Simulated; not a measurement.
Input:

End structure of the (110) surface of rock-salt ZrN in its 1x1 cell (cut with top plane N + Zr, bottom plane N + Zr), outermost plane spacing 1.62 Å in the ideal cut:

```
CELL_PARAMETERS angstrom
      3.24894     0.00000     0.00000
      0.00000     4.59469     0.00000
      0.00000     0.00000    26.00000
ATOMIC_POSITIONS crystal
  N  0.50000 0.00000 0.31623
  Zr 0.50000 0.50000 0.31772
  N  0.00000 0.50000 0.37340
  Zr 0.00000 0.00000 0.37200
  N  0.50000 0.00000 0.43837
  Zr 0.50000 0.50000 0.43662
  N  0.00000 0.50000 0.50000
  Zr 0.00000 0.00000 0.50000
  N  0.50000 0.00000 0.56163
  Zr 0.50000 0.50000 0.56338
  N  0.00000 0.50000 0.62660
  Zr 0.00000 0.00000 0.62800
  N  0.50000 0.00000 0.68377
  Zr 0.50000 0.50000 0.68228
```

Slab: 14 atoms, N7Zr7, 9.7 Å thick at the start (thin: gaps and levels are the slab's own); k 12x8x1, smearing 0.1 eV, dipole-corrected; single point; on the structure that PBE left under its start's symmetry; no spin, no spin-orbit, no U.

Task: What work function of the top face does the program with r2SCAN, at the PBE geometry give?

Result: 2.85 eV

Task: What is the computed surface energy (mean of both faces) (r2SCAN, at the PBE geometry)?

Result: 2.81 J/m^2
